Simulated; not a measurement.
Structures of equal composition on the (110) surface of germanium: Si on one of 2 surface atoms, Cl on every dangling bond; Si on one of 2 atoms of the third shell, Cl on every dangling bond; Si on one of 2 atoms under the surface, Cl on every dangling bond. The slabs share one bottom face, and each structure is named by its start. These are constructed structures in small cells; real faces may alloy, dewet or reconstruct in larger ones, and not all known structures of the face are among them. Slabs of about 16 Å with all that they carry, Fermi-Dirac smearing of 0.025 eV. Bottom of the slabs: built like the top, H on every dangling bond, free. Relaxed from the named starts with such symmetry as they have, on meshes of like density; energies extrapolated to zero smearing; no spin-orbit coupling, no U. Spin-polarised runs, if any, are marked in brackets, and their order is one that fits the cell; the others ran without spin. Where a second, spin-polarised start was run, the lower counts.

Level of theory: PBE (plane waves to 420 eV, PAW).

Q: Put the candidates in order of energy per 1x1 cell, lowest first, for PBE.

A: Si on one of 2 surface atoms, Cl on every dangling bond (0.000 eV), Si on one of 2 atoms under the surface, Cl on every dangling bond (0.383 eV), Si on one of 2 atoms of the third shell, Cl on every dangling bond (0.393 eV)
